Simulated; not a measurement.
For CdI2 (P6₃mc, No. 186, 6 atoms in the cell; start mp-28248; the 4H polytype, a measured phase; the 2H polytype has another space group), LDA (plane waves, PAW) gives:

lattice parameter a: 4.164 Å
lattice parameter c: 13.308 Å

**Question.** What does PBE-D4 (plane waves, PAW) give for the same quantities?

**Answer.** 
- lattice constant a: 4.239 Å (goes up by 1.8 %)
- lattice parameter c: 13.635 Å (increases by 2.5 %)

Changes are worked out from the printed values.

Unless a cell is named, each level is at its own relaxed cell (LDA 33.30, PBE-D4 35.36 Å³/atom).

Caveats: the relaxation could not lower the start's symmetry, so the cell can be a saddle point above a distorted one (LDA, PBE-D4). The program's density-functional and Hartree–Fock values are scalar-relativistic unless marked +SOC, with PAW data made under PBE.

A start named mp-… is a Materials Project structure.
